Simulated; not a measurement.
Base system: BeSe in the zinc blende structure (space group F-43m, No. 216; a = 5.129 Å). Axes: x, y, z lie along the cube axes.

Method: Kohn–Sham DFT with the PBEsol functional, run with PAW and 420 eV plane waves, without spin-orbit coupling.

Modification: uniaxial strain ε_zz = −1.00 %, all other strain components held at zero; the atoms relax in the strained cell.

Predict the stress tensor and what it implies for the stiffness.

Stress of the strained cell less that of the base (GPa, compression positive):
```
   0.56    0.00    0.00
   0.00    0.56    0.00
   0.00    0.00    1.33
```

Then −Δσ_ii/ε with ε = -0.0100 gives relaxed-ion elastic constants: C33 ≈ 133 GPa, C13 ≈ 56 GPa and C23 ≈ 56 GPa.

No phonon test of stability was made.
